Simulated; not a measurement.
**How far PBE and PBEsol part for GaAs, x(Al) = 0.333, 6 atoms, P3m1**

The parent structure is GaAs in the zinc blende structure (space group F-43m, No. 216; a = 5.746 Å).

(Cell as relaxed with PBE.)

Levels (PAW): PBE (420 eV, no spin-orbit coupling); PBEsol (420 eV, without spin-orbit coupling).

Each level relaxes its own structure.

| base | PBE | PBEsol |
|---|---|---|
| volume per atom | 23.71 Å³ | 22.65 Å³ |
| lattice parameter a | 5.746 Å | 5.659 Å |
| band gap | 0.16 eV | 0.42 eV |

One thing is altered: a fraction x = 0.333 of the Ga sites is given to Al, ordered in a cell of 6 atoms (starting symmetry P3m1) and fully relaxed.

| quantity | PBE | PBEsol |
|---|---|---|
| electron mass | 0.041 mₑ along c, 0.034 mₑ across (at Γ) | 0.055 mₑ along c, 0.044 mₑ across (at Γ) |
| shortest interatomic distance | 2.481 Å | 2.448 Å |
| gap character (in this cell's own zone, which can be folded) | direct at Γ | direct at Γ |

PBE's shortest interatomic distance lies 0.033 Å above PBEsol's (1.3 %); the two agree on the gap character. Neither level is exact; PBEsol is the comparison here, not a measurement.

These are small ordered cells, not random alloys; other orderings at the same x differ. Effective masses come from finite differences of ±0.01 Å⁻¹. No phonon test of stability was made. The zero or small gap of GaAs can change with the level of theory. k-point labels follow each cell's own Brillouin zone.
